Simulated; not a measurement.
The parent structure is BN in the zinc blende structure (space group F-43m, No. 216; a = 3.6247 Å).

One thing is altered: hole doping at 7.0×10^20 cm⁻³ (0.00833 per cell), with a uniform compensating background at fixed cell and a 300 K Fermi–Dirac width.

The values are results of DFT with PBE, PAW potentials and a 420 eV plane-wave cutoff, without spin-orbit coupling, not measurements.

Base, band edges from the VBM (valence, conduction): X -4.86, 4.46; W -6.45, 9.57; L -1.93, 10.03; Γ 0.00, 8.79; K -4.04, 6.90; U -4.04, 6.90 eV.

Q: Give the band edges at the high-symmetry points of the new zone, measured from its valence-band maximum.

A: 
```tsv
point	valence edge (eV)	conduction edge (eV)
Γ	0.00	8.80
X	-4.86	4.48
U	-4.04	6.91
K	-4.04	6.91
L	-1.92	10.04
W	-6.44	9.58
```

The gap is 4.48 eV, indirect, Γ → X.

Charged cell with a jellium background: band edges are those of the host's band count, energies are not comparable with the neutral cell, and many-body gap narrowing is missing. Stability against distortions was not tested.
